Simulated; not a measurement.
diamond-type C, (110) cell, strained to BN +3.0% (held in plane at the lattice of BN strained by +3 %): strain +4.53 and +4.53 % in plane, -0.46 % along the normal after relaxing.

```yaml
crystal:
  lattice:
    - [2.63993, 0.00000, 0.00000]
    - [0.00000, 3.73344, 0.00000]
    - [0.00000, 0.00000, 2.51396]
  atoms:
    - { symbol: C, position: [0.00000, 0.99963, 0.00000] }
    - { symbol: C, position: [0.50000, 0.25037, 0.00000] }
    - { symbol: C, position: [0.50000, 0.49963, 0.50000] }
    - { symbol: C, position: [0.00000, 0.75037, 0.50000] }
```

Levels used, each named beside its values: PBE (plane waves to 420 eV, PAW); r2SCAN (plane waves to 500 eV, PAW); HSE06 (plane waves to 420 eV, PAW). Geometries and values that name no level are of the first. Spin–orbit coupling is left out; PBE gaps are too small against experiment. Its k-point mesh 12×8×13, Fermi–Dirac width 0.01 eV. HSE06 ran on meshes of its own (8×5×8); its edges and gaps are taken over the mesh and over extra points off it, mostly where PBE has its edges.

All levels ran on one geometry.

```
level      mesh  gap (eV)  valence edge over the mean potential (eV)  conduction edge (eV)
------  -------  --------  -----------------------------------------  --------------------
PBE     12×8×13      3.63                                       9.97                 13.60
r2SCAN  12×8×13      3.80                                       9.96                 13.76
HSE06     8×5×8      4.71                                       9.41                 14.11
```
